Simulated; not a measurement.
**Response to strain and stress in LiOsO3**

The reference is LiOsO3 (space group R3c, No. 161).

```yaml
crystal:
  lattice:
    - [2.51482, 1.45193, 4.40634]
    - [-2.51482, 1.45193, 4.40634]
    - [0.00000, -2.90386, 4.40634]
  atoms:
    - { symbol: Li, position: [0.71501, 0.71501, 0.71501] }
    - { symbol: Li, position: [0.21501, 0.21501, 0.21501] }
    - { symbol: Os, position: [0.50002, 0.50002, 0.50002] }
    - { symbol: Os, position: [0.00002, 0.00002, 0.00002] }
    - { symbol: O, position: [0.38073, 0.12075, 0.75566] }
    - { symbol: O, position: [0.75566, 0.38073, 0.12075] }
    - { symbol: O, position: [0.12075, 0.75566, 0.38073] }
    - { symbol: O, position: [0.25566, 0.62075, 0.88073] }
    - { symbol: O, position: [0.88073, 0.25566, 0.62075] }
    - { symbol: O, position: [0.62075, 0.88073, 0.25566] }
```

Cartesian axes are those of the cell as printed.

Atoms relax in every strained cell; under biaxial strain the out-of-plane vector relaxes, under stress the whole cell.

Computed with Kohn–Sham DFT with the PBEsol functional, run with PAW and 420 eV plane waves, spin-orbit coupling left out.

Candidates:
(a) isotropic strain −1.29 %
(b) uniaxial strain ε_xx = +3.35 %
(c) isotropic strain −1.41 %
(d) tensor shear ε_yz = −2.39 %

For the base:

| Property | Result |
|---|---|
| Pressure | 0.0 GPa |

Q: Order them by pressure, highest first.

A: (c) isotropic strain −1.41 % (7.9 GPa), (a) isotropic strain −1.29 % (7.2 GPa), (d) tensor shear ε_yz = −2.39 % (0.1 GPa), (b) uniaxial strain ε_xx = +3.35 % (-5.2 GPa)

Without a gap, the k-mesh and 0.05 eV smearing of these runs leave anisotropic stresses uncertain by several tenths of a GPa, and small strain energies with them. Relaxations keep the symmetry of their start, so a distortion to a lower symmetry or another phase is not found. Starting moments died away for the base; a magnetic solution may still exist. No Hubbard U is applied, and the spin state is the run's own (LiOsO3 without spin polarisation); such oxides and halides can in reality be antiferromagnetic insulators.
